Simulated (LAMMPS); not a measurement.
System: Si (diamond structure), 1728 atoms, at 200 K and 0 GPa, heated as the crystal.

Model: classical MD, pair style tersoff, file SiCGe.tersoff (SiCGe.tersoff-Si(D)-Ge); code LAMMPS.

```json
{
 "state_found": "crystal; no diffusion seen in 30 ps",
 "density": "2.3189 ± 0.0001 g/cm³",
 "volume_per_atom": "20.1112 ± 0.0001 Å³",
 "enthalpy_per_atom": "-4.5776 ± 0.0001 eV",
 "first peak of g(r)": "2.35 Å, height 10.6",
 "coordination_number": "4.00 (counted to 3.06 Å)",
 "most common Si-Si-Si angle": "in the 3° bin centred on 109.5° (mean of all 109°)",
 "mean_frequency_of_the_velocity_spectrum": "10.7 THz",
 "cost": "about 4 core-minutes (a rough figure)"
}
```

Potential: file SiCGe.tersoff of the LAMMPS distribution; its header cites Tersoff, Phys Rev B, 39, 5566 (1989).

States go by the mean squared displacement: a species diffuses where it passes 1.5 Å², still rises and gives D over 1e-6 cm²/s; a crystal has left its structure where atoms lie 0.35 Å off their sites on average or a cubic box changes its shape by 3 %.

Uncertainties are statistical and leave out the potential's own error.

The box of 6×6×6 cubic cells holds only a few long-wavelength vibrations. The empty range at the lowest frequencies and much of the unevenness of the spectrum below come from that: in bulk silicon the acoustic part rises smoothly from zero frequency.

| frequency (THz) | spectral density (1/THz) |
|---|---|
| 0.6245 | 0.0000 |
| 0.9815 | 0.0000 |
| 1.339 | 0.0048 |
| 1.696 | 0.0104 |
| 2.053 | 0.0080 |
| 2.409 | 0.0104 |
| 2.766 | 0.0104 |
| 3.123 | 0.0331 |
| 3.480 | 0.0354 |
| 3.837 | 0.0188 |
| 4.194 | 0.0454 |
| 4.551 | 0.0993 |
| 4.908 | 0.0691 |
| 5.265 | 0.0911 |
| 5.622 | 0.0974 |
| 5.979 | 0.0833 |
| 6.336 | 0.0989 |
| 6.692 | 0.0876 |
| 7.050 | 0.0649 |
| 7.407 | 0.0794 |
| 7.764 | 0.0624 |
| 8.120 | 0.0277 |
| 8.477 | 0.0153 |
| 8.834 | 0.0382 |
| 9.192 | 0.0325 |
| 9.549 | 0.0383 |
| 9.905 | 0.0366 |
| 10.26 | 0.0605 |
| 10.62 | 0.0990 |
| 10.98 | 0.0469 |
| 11.33 | 0.0263 |
| 11.69 | 0.0317 |
| 12.05 | 0.0465 |
| 12.40 | 0.0527 |
| 12.76 | 0.0599 |
| 13.12 | 0.0534 |
| 13.47 | 0.0498 |
| 13.83 | 0.0365 |
| 14.19 | 0.0393 |
| 14.55 | 0.0417 |
| 14.90 | 0.2155 |
| 15.26 | 0.4295 |
| 15.62 | 0.2553 |
| 15.97 | 0.0454 |
| 16.33 | 0.0024 |
| 16.69 | 0.0007 |
| 17.04 | 0.0004 |
| 17.40 | 0.0004 |
